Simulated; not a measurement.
**Mg on the Zr site (metastable polar orthorhombic ZrO2 host)**

These are PBE, PAW (plane waves to 420 eV) values and carry that method's errors. The supercell holds 96 host sites (2×2×2 repeats of a cell of 12 atoms), with a 2×2×2 shifted k-point sampling for the final energies. Site at the start: the Zr site. Charged cells carry a point-charge image correction with potential alignment at far atoms. Dielectric constants: PBE linear response of the host. A cell of this size leaves errors of a few tenths of an eV.  Spin–orbit coupling is left out. Each state is the lowest found from its start.

Formation energies E_f are given with the Fermi level at the valence-band maximum. Chemical conditions: O-rich (Δμ(Zr) = -10.19 eV, Δμ(Mg) = -5.37 eV, bounded by rock-salt MgO; only phases computed here count, gases as isolated molecules at 0 K); Zr-rich (Δμ(Zr) = 0.00 eV, Δμ(Mg) = -0.27 eV, bounded by rock-salt MgO; only phases computed here count, gases as isolated molecules at 0 K). Reference phases: Mg: hcp Mg, Zr: hcp Zr.

Charges with a result: +1, 0, −1, −2. Others weren't obtained, and one of them could lie lower, also by skipping a charge.

```
charge         moment (μB)  point group  largest move off a lattice site (Å)  image correction with alignment (eV)  E_f, O-rich (eV)  E_f, Zr-rich (eV)
------  ------------------  -----------  -----------------------------------  ------------------------------------  ----------------  -----------------
+1*                    1.0            –                                 0.15                                     –                 –                  –
0†      not spin-polarised            –                                 0.15                                  0.00              2.41               7.50
−1                     1.0           C1                                 0.17                                  0.26              2.28               7.38
−2      not spin-polarised           C1                                 0.18                                  0.60              2.40               7.49
```

* At this level the carrier isn't localised at the defect: at charge +1 holes occupy the valence band. Such a state is shallow or no state of the defect, and this cell gives it no level.

† Not settled in this cell, so no level is given: charge 0: a level filled in part, carriers not clearly localised, level within 0.1 eV of a band edge or past it. It was run only without spin polarisation; with two holes, a spin-polarised state (a triplet, say) could lie lower.

Point groups are those of the whole cell at tolerances of 0.03 and 0.1 Å ("near" where only the looser one holds); none is given for unsettled states.

Transition levels above the valence-band maximum: ε(−1/−2) = 0.11 eV, which is less than the error of this cell, so its depth isn't settled. With a charge missing or unsettled, these needn't be thermodynamic levels.

Flagged in the runs: a host whose relaxation on this sampling wasn't shown to rest, a strain field that reaches the edge of the cell.

All states together cost around 4 core-hours (rough).
